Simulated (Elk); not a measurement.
**Several settings converged on MgPd (P4mm, 2 atoms in the cell)**

```
CELL_PARAMETERS angstrom
      3.13960     0.00000     0.00000
      0.00000     3.13960     0.00000
      0.00000     0.00000     3.13960
ATOMIC_POSITIONS crystal
  Mg 0.00000 0.00000 0.01593
  Pd 0.50000 0.50000 0.50000
```

Base method: LDA (PW92), all-electron FP-LAPW, Elk's shipped species files, APW+lo basis with extra local orbitals in Elk.

Base settings: xctype = 3; rgkmax = 7.5; stype = 3; swidth = 0.00367493 Ha; ngridk = 5 5 5; gmaxvr = 14 1/bohr; nxlo = 2; lorbcnd = true; lmaxi = 3.

**The k-point mesh**

The second cell is the first with its lattice scaled by 0.98.

Only quantities that move along the ladder and can be compared are tabulated.

```tsv
ngridk	free energy less the last step's (meV/atom)	energy of the compressed cell less the first (meV/atom)
2 2 2	767.44	57.34
4 4 4	94.10	6.12
5 5 5	-25.10	-9.72
7 7 7	-2.39	-4.01
8 8 8	0.00	-4.10
```

Coarsest ngridk that holds the energy of the compressed cell less the first within 0.5 meV/atom of the last step, with all finer ones: 7 7 7; the step before is off by 5.6 meV/atom.

Coarsest ngridk that holds the free energy within 5 meV/atom of the last step, with all finer ones: 7 7 7; the step before is off by 25 meV/atom.

**The k-point mesh at a smearing width of 0.02 eV**

In this ladder: swidth = 0.000734986 Ha.

Only quantities that move along the ladder and can be compared are tabulated.

| ngridk | free energy less the last step's (meV/atom) |
|---|---|
| 4 4 4 | 101.35 |
| 7 7 7 | -2.83 |
| 9 9 9 | 1.51 |
| 11 11 11 | 0.00 |

Coarsest ngridk that holds the free energy within 5 meV/atom of the last step, with all finer ones: 7 7 7; the step before is off by 100 meV/atom.

On the base run: the starting cell comes from a database of computed structures (which also holds hypothetical and non-ambient phases and stackings), without a prior relaxation at this level. Its lattice was rescaled by up to half a per cent. One atom was moved a little off its site on purpose. Spin polarisation is off. Values depend on the basis (sphere radii, cutoffs, local orbitals), which need not be converged. Without a gap this mesh is coarse (it stands for a supercell whose shortest vector is 16 Å).
